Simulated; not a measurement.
Given:

```
CELL_PARAMETERS angstrom
      3.82204     0.00000     0.00000
     -1.91102     3.17779     0.00000
      0.00000     0.00000     5.80621
ATOMIC_POSITIONS crystal
  Sn 0.00000 0.00000 0.00000
  S  0.33340 0.66680 0.25059
  S  0.66660 0.33320 0.74941
```

No spin polarisation.

Calculations: PBE-D3(BJ)/PAW, without spin-orbit coupling. Settings: 10×10×6 k-points, 0.05 eV Fermi–Dirac smearing.

What is the computed band gap?

0.99 eV.

Estimate the smallest direct gap.

1.29 eV.

Estimate the pressure (mean of the normal stresses, compression positive).

-2.09 GPa.

The cells carry an imposed strain or load. Stability against distortions was not tested. The cell was made from SnS$_{2}$ in the CdI2 type structure (space group P-3m1, No. 164; layered, stacked along the Cartesian z axis) by this change: uniaxial strain ε_xx = +4.16 %.
